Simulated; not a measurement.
A periodic cell of TaC (rock salt) whose third vector is tilted, so that it holds one planar fault; atoms relaxed along the normal.

```xyz
12
Lattice="3.1650 0.0000 0.0000 -1.5825 2.7410 0.0000 0.7912 0.0000 15.5052" Properties=species:S:1:pos:R:3 pbc="T T T"
Ta     0.0000     0.0000    14.6785
C      0.0000     0.0000     3.3025
Ta     0.0000     1.8273     2.0443
C      0.0000     1.8273     5.8442
Ta     1.5825     0.9137     4.5526
C      1.5825     0.9137     0.8085
Ta     0.0000     0.0000     7.1236
C      0.0000     0.0000    10.9275
Ta     0.0000     1.8273     9.6421
C      0.0000     1.8273    13.4997
Ta     1.5825     0.9137    12.2182
C      1.5825     0.9137     8.3899
```

k-points: Γ-centred 15×15×3 mesh; occupations: Fermi-Dirac, 0.10 eV; spin polarisation not allowed. Spin-orbit coupling is left out.

### Question
By how much is the crystal slipped, and what fault energy does PBE give against the unslipped cell?

### Answer
On the {111} plane the upper crystal moved by 3/12 of 1/2<110>, a shift of (0.79, 0.00) Å; the fault energy is 2100 mJ/m² at the held height of the stack.
